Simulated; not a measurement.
Consider a 64-atom cell of (Mg,Zn)O started in the rock salt structure, site fractions Mg 0.250, Zn 0.750, short-range order 0.00 among the nearest mixed sites (0 is random, a negative value favours unlike neighbours), space group P1 at the end. Its start:

```yaml
crystal:
  lattice:
    - [8.62040, 0.00001, -0.00001]
    - [0.00001, 8.62037, 0.00007]
    - [-0.00001, 0.00007, 8.62038]
  atoms:
    - { symbol: Zn, position: [0.49883, 0.99889, 0.00107] }
    - { symbol: Zn, position: [0.75035, 0.25072, 0.99974] }
    - { symbol: Zn, position: [0.75051, 0.99912, 0.25051] }
    - { symbol: Zn, position: [0.00132, 0.99884, 0.00018] }
    - { symbol: Zn, position: [0.24961, 0.24952, 0.99980] }
    - { symbol: Zn, position: [0.50007, 0.50105, 0.00110] }
    - { symbol: Zn, position: [0.75021, 0.74927, 0.00094] }
    - { symbol: Mg, position: [0.25001, 0.00000, 0.24997] }
    - { symbol: Zn, position: [0.50011, 0.25016, 0.25000] }
    - { symbol: Mg, position: [0.74988, 0.49969, 0.25001] }
    - { symbol: Zn, position: [0.49939, 0.99950, 0.49903] }
    - { symbol: Zn, position: [0.75094, 0.25008, 0.50021] }
    - { symbol: Zn, position: [0.75141, 0.00021, 0.74938] }
    - { symbol: Zn, position: [0.99995, 0.50100, 0.00016] }
    - { symbol: Mg, position: [0.25025, 0.75000, 0.00001] }
    - { symbol: Zn, position: [0.99997, 0.24931, 0.25063] }
    - { symbol: Zn, position: [0.25034, 0.50210, 0.24947] }
    - { symbol: Mg, position: [0.49999, 0.74999, 0.24998] }
    - { symbol: Mg, position: [0.00001, 0.00018, 0.49996] }
    - { symbol: Zn, position: [0.24901, 0.24897, 0.50026] }
    - { symbol: Zn, position: [0.50073, 0.50045, 0.49902] }
    - { symbol: Zn, position: [0.75091, 0.74990, 0.49898] }
    - { symbol: Zn, position: [0.24838, 0.99958, 0.74996] }
    - { symbol: Zn, position: [0.50011, 0.25008, 0.75002] }
    - { symbol: Zn, position: [0.75058, 0.49973, 0.75000] }
    - { symbol: Mg, position: [0.00019, 0.75013, 0.24991] }
    - { symbol: Zn, position: [0.99931, 0.50032, 0.50000] }
    - { symbol: Zn, position: [0.24896, 0.75133, 0.49844] }
    - { symbol: Mg, position: [0.00000, 0.24995, 0.74995] }
    - { symbol: Zn, position: [0.24936, 0.50034, 0.75064] }
    - { symbol: Zn, position: [0.49954, 0.74997, 0.75057] }
    - { symbol: Mg, position: [0.00001, 0.75015, 0.74989] }
    - { symbol: O, position: [0.75019, 0.25303, 0.24972] }
    - { symbol: O, position: [0.99688, 0.50354, 0.25050] }
    - { symbol: O, position: [0.00000, 0.24668, 0.50364] }
    - { symbol: O, position: [0.24987, 0.24719, 0.24928] }
    - { symbol: O, position: [0.50311, 0.50353, 0.25022] }
    - { symbol: O, position: [0.75035, 0.74689, 0.24947] }
    - { symbol: O, position: [0.00252, 0.99659, 0.25336] }
    - { symbol: O, position: [0.49989, 0.24949, 0.50030] }
    - { symbol: O, position: [0.74997, 0.49970, 0.49638] }
    - { symbol: O, position: [0.00018, 0.75320, 0.50031] }
    - { symbol: O, position: [0.75359, 0.25061, 0.75027] }
    - { symbol: O, position: [0.99961, 0.50047, 0.74947] }
    - { symbol: O, position: [0.00046, 0.24968, 0.99650] }
    - { symbol: O, position: [0.24973, 0.75242, 0.24687] }
    - { symbol: O, position: [0.49729, 0.99648, 0.25055] }
    - { symbol: O, position: [0.24998, 0.49982, 0.49917] }
    - { symbol: O, position: [0.49973, 0.75047, 0.49697] }
    - { symbol: O, position: [0.75325, 0.00035, 0.49929] }
    - { symbol: O, position: [0.24647, 0.25000, 0.75067] }
    - { symbol: O, position: [0.50043, 0.50041, 0.74978] }
    - { symbol: O, position: [0.75350, 0.74935, 0.75065] }
    - { symbol: O, position: [0.00008, 0.99963, 0.74657] }
    - { symbol: O, position: [0.49952, 0.24988, 0.99970] }
    - { symbol: O, position: [0.74974, 0.49996, 0.00361] }
    - { symbol: O, position: [0.00318, 0.75019, 0.99969] }
    - { symbol: O, position: [0.24688, 0.00016, 0.49650] }
    - { symbol: O, position: [0.24645, 0.74996, 0.75340] }
    - { symbol: O, position: [0.49991, 0.99964, 0.74941] }
    - { symbol: O, position: [0.25033, 0.50323, 0.00055] }
    - { symbol: O, position: [0.49672, 0.75001, 0.00304] }
    - { symbol: O, position: [0.74987, 0.99998, 0.00094] }
    - { symbol: O, position: [0.25007, 0.99692, 0.00345] }
```

The mixing enthalpy is taken against the end members in the rock salt type (which need not be the stable form of ZnO), relaxed in the same cell and mesh.

These are PBE (plane waves to 420 eV, PAW) values and carry that method's errors. No spin–orbit coupling; PBE gaps are too small against experiment. Its k-point mesh 2×2×2 shifted by 0.5, 0.5, 0.5, Fermi–Dirac width 0.01 eV.

Task: Predict the alloy's volume, bond lengths, mixing enthalpy and gap.

Result: 
```
Quantity                                                                                                Value
----------------------------------------------------------  -------------------------------------------------
volume per atom                                                                                      10.02 Å³
O–Zn bonds (within 1.22 times the sum of covalent radii)        2.162 Å on average, from 2.150 to 2.187 (144)
Mg–O bonds (within 1.22 times the sum of covalent radii)         2.139 Å on average, from 2.126 to 2.161 (48)
mixing enthalpy per site of the mixed sublattice                                                       -5 meV
departure of the mean lattice parameter from Vegard's line  under 0.15 %, inside the noise of the relaxations
PBE gap over the mesh and listed points off it                                                        1.29 eV
```
